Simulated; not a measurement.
For Zr₃N₄ (Pnma, No. 62, 28 atoms in the cell; start mp-277; the known orthorhombic phase; a cubic high-pressure phase is also known), LDA (plane waves, PAW) gives:

| Quantity | Value |
|---|---|
| cohesive energy | 8.41 eV/atom |
| band gap | 1.00 eV |

Q: What does PBEsol (plane waves, PAW) give for the same quantities?

A: 
- cohesive energy: 7.70 eV/atom (drops by 0.71 eV/atom)
- band gap: 1.01 eV (stays essentially unchanged)

Changes are worked out from the printed values. The cohesive energies refer to free atoms, with Zr run with 2 unpaired electrons under LDA but 4 under PBEsol (the real atom's ground state has 2), so part of their change comes from the atom's state.

Unless a cell is named, each level is at its own relaxed cell.

Spin–orbit coupling is included only where a level's name says +SOC; with heavier elements it mostly lowers gaps and can invert bands. Density-functional gaps are differences of (generalised) Kohn–Sham levels.

Caveats: the relaxation could not lower the start's symmetry, so the cell can be a saddle point above a distorted one (LDA, PBEsol). The program's density-functional and Hartree–Fock values are scalar-relativistic unless marked +SOC, with PAW data made under PBE.

A start named mp-… is a Materials Project structure, which need not be a measured phase.
